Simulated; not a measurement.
We look at the energy of one form of Zr over another. The value is E(A) − E(B), in meV per atom.

A: Zr (bcc, Im-3m), 1 atom in the cell, k-point mesh 24×24×24 on the run's own vectors.
```yaml
crystal:
  lattice:
    - [-1.78907, 1.78907, 1.78907]
    - [1.78907, -1.78907, 1.78907]
    - [1.78907, 1.78907, -1.78907]
  atoms:
    - { symbol: Zr, position: [0.00000, 0.00000, 0.00000] }
```

B: Zr (hcp, P6₃/mmc), 2 atoms in the cell, k-point mesh 24×24×12 on the run's own vectors.
Zr has the hexagonal space group P6₃/mmc (No. 194), the hcp (Mg type) structure, Pearson symbol hP2. Conventional cell: a = b = 3.2309 Å, c = 5.1784 Å, α = β = 90.00°, γ = 120.00°. Zr on 2c sees 12 Zr at 3.191–3.231 Å (anticuboctahedral). (Neighbours: up to the widest gap in distance over summed covalent radii, below 1.35, at either atom.)

Computed with an electronic-structure code (plane waves, PAW), its PAW set soft_1, cutoff 420 eV, 500 eV for r2SCAN. The structures are at rest with PBE; other levels are single points on them. Neutral cells; Fermi-Dirac smearing of at most 0.10 eV in the solids, energies taken to zero width. The lattices are those relaxed with PBE, so at other levels the solids can be strained, which adds to the spread. A dispersion term (D3(BJ), or D4 for r2SCAN) was computed beside these levels and is taken off wherever the name lacks it. Static lattices, no vibrational contributions. No phonons were computed, so the higher form may be unstable once its symmetry is let go.

**Question.** What value does r2SCAN give?

**Answer.** 117 meV/atom for A less B, so Zr (hcp, P6₃/mmc) (B) lies lower.

**Question.** List the value at the remaining levels and say how far they part.

**Answer.** 
| Method | value (meV/atom) | less r2SCAN |
|---|---|---|
| PBE | 84 | -33 |

The levels span 33 meV/atom, from PBE (84) to r2SCAN (117).

The program is an electronic-structure code.
